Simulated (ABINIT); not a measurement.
**Convergence test for La3Mg (Pmm2, 4 atoms in the cell)**

```xyz
4
Lattice="3.7113 0.0000 0.0000 0.0000 5.6876 0.0000 0.0000 0.0000 5.9983" Properties=species:S:1:pos:R:3 pbc="T T T"
La     0.0000     0.0000     0.0598
La     1.8557     0.0000     2.7042
La     1.8557     2.8438     5.1782
Mg     0.0000     2.8438     2.0550
```

Computed with LDA (PW92), PAW (JTH v2.0 LDA PAW) (plane waves; ABINIT).

The starting cell comes from a database of computed structures (which also holds hypothetical and non-ambient phases and stackings), without a prior relaxation at this level. Its lattice was rescaled by a random factor within 2.5 % of one. Without a gap even the densest mesh here, 5 3 3, is coarse (it stands for a supercell whose shortest vector is 17 Å).

Held fixed: pseudos = [La.LDA_PW-JTH.xml, Mg.LDA_PW-JTH.xml]; ecut = 26 Ha; pawecutdg = 52 Ha; occopt = 7; tsmear = 0.00499791 Ha; nshiftk = 1; shiftk = 0 0 0; potentials = JTH v2.0 LDA PAW; nband = 29; kptopt = 1; nstep = 100; tolvrs = 1e-10.

ΔF is the free energy per atom less that of the last row (5 3 3). The plane waves are those stored per k-point: in the first three rows every k-point is its own time-reversed partner, so that only about half of the coefficients are kept. The basis itself doesn't double at 3 2 2.

These are the values that this program gave, and no reference: the one-centre exchange-correlation terms come from a truncated expansion.

| ngkpt | ΔF (meV/atom) | pressure (GPa) | largest force (eV/Å) | k-points | plane waves |
|---|---|---|---|---|---|
| 1 1 1 | -818.5 | 0.51 | 2.250 | 1 | 2690 |
| 2 1 1 | -490.4 | -5.04 | 0.841 | 2 | 2702 |
| 2 2 2 | -334.6 | -4.43 | 0.455 | 8 | 2722 |
| 3 2 2 | 11.1 | -1.93 | 0.614 | 8 | 5434 |
| 4 3 2 | 38.2 | -1.36 | 0.359 | 12 | 5436 |
| 4 3 3 | 27.2 | -1.26 | 0.268 | 12 | 5436 |
| 5 3 3 | 0.00 | -1.28 | 0.244 | 12 | 5443 |

Largest force within 0.01 eV/Å of the last row: only the last setting itself: the one before it still differs by 0.024 eV/Å, so the series does not show convergence to this tolerance.

Pressure within 0.2 GPa of the last row: from ngkpt = 4 3 2 on; the one before it is off by 0.65 GPa.
